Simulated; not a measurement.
Cs2AgBiBr6: response to strain

Consider Cs₂AgBiBr₆ (space group Fm-3m, No. 225; a = 11.187 Å). Axes: x, y, z lie along the cube axes.

Strains are applied to the cell and any free atomic positions relax.

All numbers come from PBEsol, no SOC.

Notes on the quantities. energy relative to the base: free energy F; pressure: mean of the normal stresses, compression positive.

| case | energy relative to the base | smallest direct gap | pressure | band gap | volume per atom |
|---|---|---|---|---|---|
| base | 0 meV/atom | 2.23 eV | 0.00 GPa | 1.10 eV | 35.00 Å³ |
| tensor shear ε_xy = +1.60 % | ? | 2.19 eV | 0.00 GPa | 1.07 eV | 35.00 Å³ |
| tensor shear ε_xy = +2.00 % | ? | ? | 0.01 GPa | 1.07 eV | 34.99 Å³ |
| tensor shear ε_xy = +1.20 % | +0.5 meV/atom | 2.20 eV | 0.00 GPa | 1.08 eV | 35.00 Å³ |
| tensor shear ε_xy = +0.80 % | +0.2 meV/atom | ? | 0.00 GPa | 1.08 eV | 35.00 Å³ |
| tensor shear ε_xy = +0.40 % | +0.1 meV/atom | 2.22 eV | 0.00 GPa | 1.09 eV | 35.00 Å³ |

Some entries are withheld; estimate them.


- tensor shear ε_xy = +1.60 %, energy relative to the base: +0.8 meV/atom
- tensor shear ε_xy = +2.00 %, energy relative to the base: +1.3 meV/atom
- tensor shear ε_xy = +2.00 %, smallest direct gap: 2.18 eV
- tensor shear ε_xy = +0.80 %, smallest direct gap: 2.21 eV

Spin-orbit coupling, missing from the scalar runs, can matter with Bi. Stability against distortions was not tested.
